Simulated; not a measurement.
A computed series for InP: response to strain

Base system: InP in the zinc blende structure (space group F-43m, No. 216; a = 5.9595 Å). Axes: x, y, z lie along the cube axes.

Strains are applied to the cell and any free atomic positions relax; under biaxial strain the out-of-plane vector relaxes too.

Calculations: plane-wave PAW DFT at the PBE level (unnamed code 420 eV), scalar-relativistic without spin-orbit coupling.

| case | space group | shortest interatomic distance | band gap |
|---|---|---|---|
| base | F-43m (No. 216) | 2.581 Å | 0.44 eV |
| biaxial strain −2.22 %, plane normal [001] | I-4m2 (No. 119) | 2.563 Å | 0.48 eV |
| biaxial strain −1.70 %, plane normal [111] | R3m (No. 160) | 2.555 Å | 0.50 eV |
| isotropic strain −4.11 % | F-43m (No. 216) | 2.474 Å | 1.13 eV |
| isotropic strain −2.32 % | F-43m (No. 216) | 2.521 Å | 0.83 eV |
| isotropic strain +0.69 % | F-43m (No. 216) | 2.598 Å | 0.33 eV |
| uniaxial strain ε_xx = +1.56 % | I-4m2 (No. 119) | 2.594 Å | 0.33 eV |
| uniaxial strain ε_yy = +4.13 % | I-4m2 (No. 119) | 2.617 Å | 0.15 eV |
| tensor shear ε_xz = +1.42 % | Imm2 (No. 44) | 2.572 Å | 0.35 eV |
| tensor shear ε_xy = −1.59 % | Imm2 (No. 44) | 2.571 Å | 0.34 eV |

Semilocal Kohn–Sham gaps tend to fall short of experiment. Stability against distortions was not tested. A zero or small gap of InP can be the functional's error rather than a property of the material.
